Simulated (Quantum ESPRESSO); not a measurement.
A self-consistent single point of FeS2 (Pa-3, 12 atoms in the cell) with Quantum ESPRESSO.

Method: LDA (PW92)+U, PseudoDojo standard norm-conserving (LDA) pseudopotentials (plane waves; Quantum ESPRESSO).

```xyz
12
Lattice="5.2819 0.0000 0.0000 0.0000 5.2819 0.0000 0.0000 0.0000 5.2819" Properties=species:S:1:pos:R:3 pbc="T T T"
Fe     0.0000     2.6409     2.6409
Fe     2.6409     2.6409     0.0000
Fe     2.6409     0.0000     2.6409
Fe     0.0000     0.0000     0.0000
S      2.0355     0.6054     4.6765
S      3.2463     4.6765     0.6054
S      0.6054     4.6765     2.0355
S      4.6765     0.6054     3.2463
S      4.6765     2.0355     0.6054
S      0.6054     3.2463     4.6765
S      3.2463     3.2463     3.2463
S      2.0355     2.0355     2.0355
```

Reference input (self-consistent single point, DFT, LDA (PW92), plane waves, PseudoDojo standard norm-conserving (LDA) pseudopotentials): ecutwfc = 90 Ry; occupations = smearing; smearing = fd; degauss = 0.0036749 Ry; potentials = {Fe: Fe.upf, S: S.upf}; K_POINTS = automatic 3 3 3 0 0 0; conv_thr = 1e-10 Ry. This run's input differs from it in these lines:

```diff
@@ -42,2 +42,4 @@
 3 3 3  0 0 0
+HUBBARD {ortho-atomic}
+U Fe-3d 7
```

Output, abridged:

```
     Self-consistent Calculation

     iteration #  1     ecut=    90.00 Ry     beta= 0.70

     =================== HUBBARD OCCUPATIONS ===================
     ------------------------ ATOM    1 ------------------------
     Tr[ns(  1)] =   8.11377
     eigenvalues:
       0.627  0.627  0.932  0.932  0.939
   [... 3 blocks of this kind left out ...]

     Number of occupied Hubbard levels =   32.4551

     total energy              =   -1175.23668705 Ry
     estimated scf accuracy    <       3.97178311 Ry

     iteration #  2     ecut=    90.00 Ry     beta= 0.70

     total energy              =   -1172.88346339 Ry
     estimated scf accuracy    <      48.65684904 Ry

     iteration #  3     ecut=    90.00 Ry     beta= 0.70

     total energy              =   -1177.91985358 Ry
     estimated scf accuracy    <       0.26196854 Ry

   [... 10 blocks of this kind left out ...]

     iteration # 14     ecut=    90.00 Ry     beta= 0.70

     total energy              =   -1178.02102546 Ry
     estimated scf accuracy    <          8.5E-10 Ry

     iteration # 15     ecut=    90.00 Ry     beta= 0.70
     End of self-consistent calculation

     =================== HUBBARD OCCUPATIONS ===================
     ------------------------ ATOM    1 ------------------------
     Tr[ns(  1)] =   7.06270
     eigenvalues:
       0.352  0.352  0.937  0.937  0.952

     Number of occupied Hubbard levels =   28.2508

     the Fermi energy is    13.6683 ev

!    total energy              =   -1178.02102546 Ry
     estimated scf accuracy    <          4.4E-12 Ry
     smearing contrib. (-TS)   =      -0.00000000 Ry
     internal energy E=F+TS    =   -1178.02102546 Ry

     Hubbard energy            =       1.27482723 Ry

     convergence has been achieved in  15 iterations

     Forces acting on atoms (cartesian axes, Ry/au):

     atom    1 type  1   force =    -0.00000000    0.00000000    0.00000000
   [... lines left out ...]

     Total force =     0.063443     Total SCF correction =     0.000001

          total   stress  (Ry/bohr**3)                   (kbar)     P=      119.81
   0.00081445   0.00000000   0.00000000          119.81        0.00        0.00
   0.00000000   0.00081445   0.00000000            0.00      119.81        0.00
   0.00000000   0.00000000   0.00081445            0.00        0.00      119.81

   JOB DONE.
```

The run converged in 15 iterations. Against the reference run the pressure goes from 0.56 to 11.98 GPa, the largest force goes from 0.783 to 0.577 eV/Å in size (the forces on the S atoms reverse direction) and the gap on the mesh goes from 0.603 to 1.614 eV.

The starting cell comes from a database of computed structures (which also holds hypothetical and non-ambient phases and stackings), without a prior relaxation at this level. Its lattice was rescaled by a random factor within 2.5 % of one. Spin polarisation is off, so high-spin magnetic states, which a large U favours, were not tried. The U value is a test value, and with U on an open shell several self-consistent states can exist. With a pressure of about 12 GPa the cell is away from its equilibrium volume at this level.

Cost on one core of a shared machine: roughly 2 min.
